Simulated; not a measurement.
Zn vacancy (V_Zn) in kesterite Cu2ZnSnS4

Method: PBE, PAW (plane waves to 420 eV). Details: 64-site cell; 2×2×2 shifted k-points; start: the Zn site; no spin–orbit coupling; no Hubbard U; the functional nearly closes the host's gap (0.05 eV); not converged in cell size.

Neighbours after relaxation, in Å: of the emptied site: S 2.30, S 2.30, S 2.30, S 2.30.

```
charge         moment (μB)  largest move off a lattice site (Å)
------  ------------------  -----------------------------------
0       not spin-polarised                                 0.10
```

All states together cost roughly 25 core-minutes.
